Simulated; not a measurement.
**BeSe: biaxial strain +0.50 %, plane normal [001], relaxed out of plane**

Take BeSe in the zinc blende structure (space group F-43m, No. 216; a = 5.129 Å) as the base. Axes: x, y, z lie along the cube axes.

Perturbation: biaxial strain +0.50 %, plane normal [001], relaxed out of plane (Cartesian); in-plane vectors clamped, the third vector and the atoms free.

Computed with PBEsol (PAW; 420 eV plane waves; scalar-relativistic without spin-orbit coupling). Settings: 11×11×11 k-points, 0.05 eV Fermi–Dirac smearing.

```tsv
quantity	base	changed	shift
volume per atom	16.86 Å³	16.96 Å³	+0.10 Å³
space group	F-43m (No. 216)	I-4m2 (No. 119)	–
shortest interatomic distance	2.221 Å	2.225 Å	+0.004 Å
energy relative to the base (free energy F)	0 meV/atom	+0.4 meV/atom	+0.4 meV/atom
pressure (mean of the normal stresses, compression positive)	0.00 GPa	-0.46 GPa	-0.46 GPa
band gap	2.47 eV	2.41 eV	-0.06 eV
gap character	–	indirect, Γ → M	–
smallest direct gap	4.28 eV	4.21 eV	-0.075 eV
electron mass	0.84 mₑ along k, 0.26 mₑ across (at X)	0.83 mₑ along k, 0.27 mₑ across (at X)	–
hole mass	–	0.23 mₑ out of plane, 0.46 mₑ in plane (at Γ)	–
valence-band top at Γ (three highest levels, from the VBM)	0.00, 0.00, 0.00 eV	0.00, -0.05, -0.05 eV	–
out-of-plane strain	–	-0.41 %	–
mean in-plane stress (compression positive)	–	-0.7 GPa	–
```

Cost of the whole job for the changed cell (relaxation, final SCF and bands): very roughly 26 core-seconds.

Effective masses come from finite differences of ±0.01 Å⁻¹. Along k means along the line from Γ to the band edge. No phonon test of stability was made. Labels are those of the standard path for the cell's own space group.
